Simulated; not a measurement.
Starting structure for the (22-41) surface of hcp Tl in its 1x1 cell, outermost plane spacing 0.44 Å in the ideal cut.

```yaml
crystal:
  lattice:
    - [6.19894, 0.00000, 0.00000]
    - [3.09947, 11.47517, 0.00000]
    - [0.00000, 0.00000, 26.00000]
  atoms:
    - { symbol: Tl, position: [0.39431, 0.87804, 0.31304] }
    - { symbol: Tl, position: [0.84961, 0.63412, 0.33004] }
    - { symbol: Tl, position: [0.63823, 0.39020, 0.34704] }
    - { symbol: Tl, position: [0.09353, 0.14628, 0.36403] }
    - { symbol: Tl, position: [0.88215, 0.90236, 0.38103] }
    - { symbol: Tl, position: [0.33745, 0.65844, 0.39802] }
    - { symbol: Tl, position: [0.12607, 0.41452, 0.41502] }
    - { symbol: Tl, position: [0.58137, 0.17060, 0.43202] }
    - { symbol: Tl, position: [0.37000, 0.92668, 0.44901] }
    - { symbol: Tl, position: [0.82529, 0.68276, 0.46601] }
    - { symbol: Tl, position: [0.61392, 0.43884, 0.48300] }
    - { symbol: Tl, position: [0.06921, 0.19492, 0.50000] }
    - { symbol: Tl, position: [0.85784, 0.95099, 0.51700] }
    - { symbol: Tl, position: [0.31313, 0.70707, 0.53399] }
    - { symbol: Tl, position: [0.10176, 0.46315, 0.55099] }
    - { symbol: Tl, position: [0.55705, 0.21923, 0.56798] }
    - { symbol: Tl, position: [0.34568, 0.97531, 0.58498] }
    - { symbol: Tl, position: [0.80097, 0.73139, 0.60198] }
    - { symbol: Tl, position: [0.58960, 0.48747, 0.61897] }
    - { symbol: Tl, position: [0.04489, 0.24355, 0.63597] }
    - { symbol: Tl, position: [0.83352, 0.99963, 0.65296] }
    - { symbol: Tl, position: [0.28881, 0.75571, 0.66996] }
    - { symbol: Tl, position: [0.07744, 0.51179, 0.68696] }
```

These are PBE (plane waves to 420 eV, PAW) values and carry that method's errors.

Slab: 23 atoms, 9.7 Å thick at the start (thin: gaps and levels are the slab's own); k 7x4x1, smearing 0.1 eV, dipole-corrected; all atoms relaxed; no symmetry held; no spin, no spin-orbit, no U.

Problem. Which atoms move most when this structure relaxes, how far, and what energy is gained?

Solution. the energy falls by 0.22 eV. Moves over a fifth of the largest (Å, atoms counted from 1):

```json
[
 {"atom": "Tl1", "Δx": "0.13", "Δy": "0.08", "Δz": "0.38"},
 {"atom": "Tl23", "Δx": "0.10", "Δy": "-0.07", "Δz": "-0.38"},
 {"atom": "Tl22", "Δx": "-0.10", "Δy": "-0.01", "Δz": "-0.25"},
 {"atom": "Tl2", "Δx": "-0.07", "Δy": "0.01", "Δz": "0.25"},
 {"atom": "Tl9", "Δx": "0.00", "Δy": "0.00", "Δz": "0.19"},
 {"atom": "Tl3", "Δx": "0.05", "Δy": "-0.03", "Δz": "0.17"},
 {"atom": "Tl15", "Δx": "-0.01", "Δy": "0.00", "Δz": "-0.18"},
 {"atom": "Tl21", "Δx": "0.03", "Δy": "0.03", "Δz": "-0.17"},
 {"atom": "Tl14", "Δx": "-0.07", "Δy": "-0.05", "Δz": "-0.07"},
 {"atom": "Tl4", "Δx": "0.01", "Δy": "-0.01", "Δz": "0.10"},
 {"atom": "Tl10", "Δx": "-0.06", "Δy": "0.05", "Δz": "0.06"},
 {"atom": "Tl20", "Δx": "-0.01", "Δy": "0.01", "Δz": "-0.10"},
 {"atom": "Tl18", "Δx": "-0.09", "Δy": "0.01", "Δz": "0.03"}
]
```

Path of the relaxation:

```csv
step,E − E_final (eV),largest force component (eV/Å)
1,0.217,0.275
2,0.102,0.193
3,0.037,0.093
4,0.010,0.070
5,0.002,0.029
7,0.000,0.008
```
